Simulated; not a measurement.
**Lattice constant a of rock-salt oxides and chalcogenides of divalent metals: PBEsol against PBE**

unnamed code (plane waves, PAW); cells keep the symmetry of their structure type. The program is a plane-wave DFT code; potentials: the later of its two PAW sets. Static lattice, each level relaxed to under 0.1 GPa.

Here x stands for PBE a and y for PBEsol less PBE.

```csv
solid,PBE a (Å),PBEsol less PBE (Å)
CdO,4.768,?
CaO,4.831,-0.064
SrO,5.195,-0.073
MgSe,5.508,-0.059
BaO,5.573,-0.084
SrTe,6.719,-0.112
BaTe,7.065,-0.123
```

Taking a straight line for y over the 6 complete rows: With u = x - 5.8, the rows have u = -0.9690, -0.6050, -0.2920, -0.2270, 0.9190, 1.2650. Means: u 0.015167, y -0.0858. About the means, the sum of products is -0.10824 and the sum of squares of u is 3.8852; the slope is their ratio. Least squares gives y = -0.0854 - 0.02786·u. Residuals (row less fit): -0.0056, -0.0045, 0.0183, -0.0049, -0.0010, -0.0024; standard error 0.0102 (degrees of freedom: 4). The slope is -0.0279 with a standard error of 0.0052.

Task: Predict the withheld y at x = 4.768 from the fit, and compare with the calculation.

Result: u = -1.0320, so y = -0.0854 - 0.02786 × (-1.0320) = -0.0566 Å. The calculation gives -0.077 Å, 0.0204 Å below the prediction (31.9 % of the range of y in the table). The row lies outside the fitted rows, so this is an extrapolation. From the scatter of the fitted rows alone, a prediction at this place has a standard error of 0.0123 Å, so the miss is 1.7 times that.

The rows are a random draw from the solids of this series computed here; series whose standard error about the line passes 12 to 30 % of the range of y, or with no trend, aren't shown in this form.
